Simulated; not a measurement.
**The (110) surface of germanium (in the relaxation C, set on a Ge site, drew closer to its Ge neighbours; like top atoms buckled by 0.7 Å), C on one of 2 atoms under the surface, Cl on every dangling bond (bottom of the slab: built like the top, H on every dangling bond, free)**

Computed with PBE (plane waves to 420 eV, PAW).

Model: 18-atom slab, 15.5 Å thick at the start with caps and adatoms, 7x5x1 mesh, Fermi-Dirac 0.025 eV, dipole correction, 2 atoms held, the rest relaxed; start symmetry kept, larger cells not searched; no spin (no spin-polarised run to compare, though such a face may carry moments), no spin-orbit, no U. The slab shows no gap on its mesh. In PBE it is, or lies within 0.01 eV a 1x1 cell of, the lowest of the 2 structures of its composition computed so far; larger cells were not tried.

- work function of the top face: 6.29 eV
- energy released by relaxation: 2.04 eV
- cost: very roughly 19 core-minutes
